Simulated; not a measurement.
Consider a 16-atom cell of (Zn,Cd)Se started in the wurtzite structure, site fractions Zn 0.500, Cd 0.500, short-range order -0.33 among the nearest mixed sites of the first mixed sublattice (0 is random, a negative value favours unlike neighbours), space group Pmc2_1 at the end, an ordered arrangement that its symmetry holds. Its start:

```xyz
16
Lattice="8.3741 0.0000 0.0000 0.0000 7.3058 0.0000 0.0000 0.0000 6.9518" Properties=species:S:1:pos:R:3 pbc="T T T"
Cd     0.0000     2.4167     0.0566
Cd     4.1870     2.4167     0.0566
Zn     2.0935     6.1460    -0.0196
Zn     6.2805     6.1460    -0.0196
Zn     2.0935     1.1598     3.4563
Zn     6.2805     1.1598     3.4563
Cd     4.1870     4.8891     3.5325
Cd     0.0000     4.8891     3.5325
Se     0.0000     2.3269     2.7189
Se     4.1870     2.3269     2.7189
Se     2.0935     6.1951     2.4719
Se     6.2805     6.1951     2.4719
Se     2.0935     1.1108     5.9479
Se     6.2805     1.1108     5.9479
Se     4.1870     4.9789     6.1948
Se     0.0000     4.9789     6.1948
```

The mixing enthalpy is taken against the end members in the wurtzite type (which need not be the stable form of ZnSe), relaxed in the same cell and mesh.

Level of theory: PBE (plane waves to 420 eV, PAW). No spin–orbit coupling; PBE gaps are too small against experiment. Its k-point mesh 3×4×4, Fermi–Dirac width 0.01 eV.

Question: Predict the alloy's volume, bond lengths, mixing enthalpy and gap.

Answer: 
```
Quantity                                                                                                Value
----------------------------------------------------------  -------------------------------------------------
volume per atom                                                                                      26.51 Å³
Cd–Se bonds (within 1.22 times the sum of covalent radii)        2.672 Å on average, from 2.664 to 2.683 (16)
Se–Zn bonds (within 1.22 times the sum of covalent radii)        2.497 Å on average, from 2.475 to 2.510 (16)
mixing enthalpy per site of the mixed sublattice                                                       18 meV
departure of the mean lattice parameter from Vegard's line  under 0.15 %, inside the noise of the relaxations
PBE gap over the mesh and listed points off it                                                        0.75 eV
```
